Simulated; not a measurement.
# Response to strain in Cs2SnI6

The parent structure is Cs2SnI6 (space group Fm-3m, No. 225; a = 11.550 Å). Axes: x, y, z lie along the cube axes.

Strains are applied to the cell and any free atomic positions relax; under biaxial strain the out-of-plane vector relaxes too.

Calculations: PBEsol, spin-orbit coupling left out.

Notes on the quantities. energy relative to the base: free energy F; pressure: mean of the normal stresses, compression positive.

```json
[
 {"variant": "base", "energy relative to the base": "0 meV/atom", "band gap": "zero", "volume per atom": "42.80 Å³", "pressure": "0.0 GPa"},
 {"variant": "biaxial strain −3.47 %, plane normal [001], relaxed out of plane", "energy relative to the base": "+6.0 meV/atom", "band gap": "zero", "volume per atom": "___", "pressure": "___"},
 {"variant": "biaxial strain −0.38 %, plane normal [001], relaxed out of plane", "energy relative to the base": "+0.1 meV/atom", "band gap": "zero", "volume per atom": "42.68 Å³", "pressure": "0.0 GPa"},
 {"variant": "isotropic strain −1.95 %", "energy relative to the base": "+6.0 meV/atom", "band gap": "zero", "volume per atom": "40.35 Å³", "pressure": "0.8 GPa"},
 {"variant": "isotropic strain −0.24 %", "energy relative to the base": "+0.1 meV/atom", "band gap": "zero", "volume per atom": "42.50 Å³", "pressure": "0.1 GPa"},
 {"variant": "isotropic strain +5.47 %", "energy relative to the base": "+27 meV/atom", "band gap": "0.44 eV", "volume per atom": "50.22 Å³", "pressure": "-0.9 GPa"},
 {"variant": "uniaxial strain ε_xx = +5.81 %", "energy relative to the base": "+5.9 meV/atom", "band gap": "zero", "volume per atom": "45.29 Å³", "pressure": "-0.5 GPa"}
]
```

Question: Complete the table.

Answer: 
- biaxial strain −3.47 %, plane normal [001], relaxed out of plane, volume per atom: 41.37 Å³
- biaxial strain −3.47 %, plane normal [001], relaxed out of plane, pressure: 0.5 GPa

Spin-orbit coupling, missing from the scalar runs, can matter with I. Whether these cells are dynamically stable was not tested. The final runs are not spin-polarised. The zero or small gap of Cs2SnI6 can change with the level of theory.
